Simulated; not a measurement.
Input:

```xyz
1
Lattice="0.0000 1.8178 1.8178 1.8178 0.0000 1.8178 1.8178 1.8178 0.0000" Properties=species:S:1:pos:R:3 pbc="T T T"
Fe     1.8178     1.8178     1.8178
```

Spin-polarised, with starting moments of sign Fe+.

All numbers come from DFT with r2SCAN+rVV10, PAW potentials and a 500 eV plane-wave cutoff, no SOC. k-mesh 22×22×22 (Γ-centred); smearing 0.05 eV (Fermi–Dirac).

Q: Predict the largest site moment and band gap.

A: Largest site moment: 2.9 μB
Band gap: zero

The magnetic state is the one reached from the starting moments; lower states were not searched for. This is ferromagnetic fcc iron, not the stable bcc phase, and its one-atom cell cannot hold antiferromagnetic order.
